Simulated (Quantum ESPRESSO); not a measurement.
## A self-consistent single point of Y (P1, 4 atoms in the cell) with Quantum ESPRESSO

Method of the run: PBE, PseudoDojo standard norm-conserving (PBE) pseudopotentials (plane waves; Quantum ESPRESSO).

This input was run:

```fortran
&control
  calculation = 'scf'
  prefix = 'Y'
  outdir = './tmp'
  pseudo_dir = './'
  tprnfor = .true.
  tstress = .true.
/
&system
  ibrav = 0
  nat = 4
  ntyp = 1
  ecutwfc = 75
  occupations = 'smearing'
  smearing = 'fermi-dirac'
  degauss = 0.0073499
/
&electrons
  conv_thr = 1.0d-9
  mixing_beta = 0.5
/
ATOMIC_SPECIES
Y     88.9058  Y.upf
ATOMIC_POSITIONS crystal
Y     0.0024690000   -0.0142160000    0.0069120000
Y     0.0165070000    0.0102340000    0.5011750000
Y     0.3292570000    0.6505600000    0.2363430000
Y     0.6517670000    0.3534210000    0.7555700000
K_POINTS automatic
6 6 2  0 0 0
CELL_PARAMETERS angstrom
   3.6212220000     0.0000000000     0.0000000000
  -1.8106110000     3.1360700000     0.0000000000
   0.0000000000     0.0000000000    11.6513050000
```

Output (repeated stretches shortened):

```
     G-vector sticks info
     --------------------
     sticks:   dense  smooth     PW     G-vecs:    dense   smooth      PW
     Sum         955     955    283                78235    78235   12047

     bravais-lattice index     =            0
     lattice parameter (alat)  =       6.8431  a.u.
     unit-cell volume          =     892.9190 (a.u.)^3
     number of atoms/cell      =            4
     number of atomic types    =            1
     number of electrons       =        44.00
     number of Kohn-Sham states=           26
     kinetic-energy cutoff     =      75.0000  Ry
     charge density cutoff     =     300.0000  Ry
     scf convergence threshold =      1.0E-09
     mixing beta               =       0.5000
     number of iterations used =            8  plain     mixing
     Exchange-correlation= PBE
                           (   1   4   3   4   0   0   0)

     crystal axes: (cart. coord. in units of alat)
               a(1) = (   1.000000   0.000000   0.000000 )
               a(2) = (  -0.500000   0.866025   0.000000 )
               a(3) = (   0.000000   0.000000   3.217506 )

     reciprocal axes: (cart. coord. in units 2 pi/alat)
               b(1) = (  1.000000  0.577350 -0.000000 )
               b(2) = (  0.000000  1.154701  0.000000 )
               b(3) = (  0.000000 -0.000000  0.310800 )

     ./Y.upf
     Pseudo is Norm-conserving + core correction, Zval = 11.0
     Using radial grid of 1766 points,  6 beta functions with:

     atomic species   valence    mass     pseudopotential
     Y                11.00    88.90580     Y ( 1.00)

     No symmetry found

   Cartesian axes

     site n.     atom                  positions (alat units)
         1        Y      tau(   1) = (   0.0095770  -0.0123114   0.0222394  )
         2        Y      tau(   2) = (   0.0113900   0.0088629   1.6125338  )
         3        Y      tau(   3) = (   0.0039770   0.5634014   0.7604351  )
         4        Y      tau(   4) = (   0.4750565   0.3060715   2.4310513  )

     number of k points=    40  Fermi-Dirac smearing, width (Ry)=  0.0073
                       cart. coord. in units 2pi/alat
        k(    1) = (   0.0000000   0.0000000   0.0000000), wk =   0.0277778
        k(    2) = (   0.0000000   0.0000000  -0.1553998), wk =   0.0277778
        k(    3) = (   0.0000000   0.1924501   0.0000000), wk =   0.0555556
   [... 37 lines left out ...]

     Dense  grid:    78235 G-vectors     FFT dimensions: (  40,  40, 125)

     Initial potential from superposition of free atoms

     starting charge      43.9821, renormalised to      44.0000

     Self-consistent Calculation

     iteration #  1     ecut=    75.00 Ry     beta= 0.50
     Davidson diagonalization with overlap
     ethr =  1.00E-02,  avg # of iterations =  2.3

     Threshold (ethr) on eigenvalues was too large:
     Diagonalizing with lowered threshold

     Davidson diagonalization with overlap
     ethr =  5.16E-04,  avg # of iterations =  5.5

     total energy              =    -326.20888070 Ry
     estimated scf accuracy    <       0.27580982 Ry

     iteration #  2     ecut=    75.00 Ry     beta= 0.50
     Davidson diagonalization with overlap
     ethr =  6.27E-04,  avg # of iterations = 11.8

     total energy              =    -325.57574295 Ry
     estimated scf accuracy    <      23.31260988 Ry

     iteration #  3     ecut=    75.00 Ry     beta= 0.50
     Davidson diagonalization with overlap
     ethr =  6.27E-04,  avg # of iterations = 10.0

     total energy              =    -326.36255337 Ry
     estimated scf accuracy    <       0.21362151 Ry

   [... 9 blocks of this kind left out ...]

     iteration # 13     ecut=    75.00 Ry     beta= 0.50
     Davidson diagonalization with overlap
     ethr =  3.66E-10,  avg # of iterations =  4.2

     total energy              =    -326.38541765 Ry
     estimated scf accuracy    <       0.00000003 Ry

     iteration # 14     ecut=    75.00 Ry     beta= 0.50
     Davidson diagonalization with overlap
     ethr =  6.16E-11,  avg # of iterations =  4.8

     End of self-consistent calculation

          k = 0.0000 0.0000 0.0000 (  9853 PWs)   bands (ev):

   -33.3378 -33.2518 -33.1376 -33.0170 -13.5085 -13.2691 -13.2237 -13.1262
   -13.1216 -13.0379 -13.0354 -12.9385 -12.9354 -12.8514 -12.8220 -12.8175
     4.8083   6.1414   6.2070   7.5673   9.9339  10.1495  10.5380  11.0524
    11.0652  11.1173

          k = 0.0000 0.0000-0.1554 (  9804 PWs)   bands (ev):

   -33.3377 -33.2520 -33.1375 -33.0170 -13.4600 -13.3987 -13.1262 -13.1244
   -13.1209 -13.0384 -13.0356 -12.9382 -12.9352 -12.8700 -12.8222 -12.8176
     5.1628   5.2151   7.1712   7.2444   9.7563  10.1399  10.7287  11.1283
    11.1377  11.2179

   [... 38 blocks of this kind left out ...]

     the Fermi energy is     9.4667 ev

!    total energy              =    -326.38541766 Ry
     estimated scf accuracy    <          9.6E-10 Ry
     smearing contrib. (-TS)   =      -0.01572993 Ry
     internal energy E=F+TS    =    -326.36968773 Ry

     The total energy is F=E-TS. E is the sum of the following terms:
     one-electron contribution =     -87.02907536 Ry
     hartree contribution      =      53.80968599 Ry
     xc contribution           =     -63.55390452 Ry
     ewald contribution        =    -229.59639384 Ry

     convergence has been achieved in  14 iterations

     Forces acting on atoms (cartesian axes, Ry/au):

     atom    1 type  1   force =    -0.00244055    0.00158498   -0.02016725
     atom    2 type  1   force =    -0.00293910   -0.00066695   -0.00421095
     atom    3 type  1   force =     0.00086195    0.00146182    0.02902394
     atom    4 type  1   force =     0.00451770   -0.00237985   -0.00464575

     Total force =     0.036537     Total SCF correction =     0.000110

          total   stress  (Ry/bohr**3)                   (kbar)     P=       -3.73
  -0.00004243   0.00000964   0.00000508           -6.24        1.42        0.75
   0.00000964  -0.00002282   0.00000124            1.42       -3.36        0.18
   0.00000508   0.00000124  -0.00001075            0.75        0.18       -1.58

   JOB DONE.
```

The run converged in 14 iterations.

The starting cell was generated: these elements placed on a structure prototype, without a prior relaxation; it need not be a known phase or ordering of this composition. Its atoms were displaced at random from the sites of space group no. 194.

Cost on one core of a shared machine: roughly 5 min.
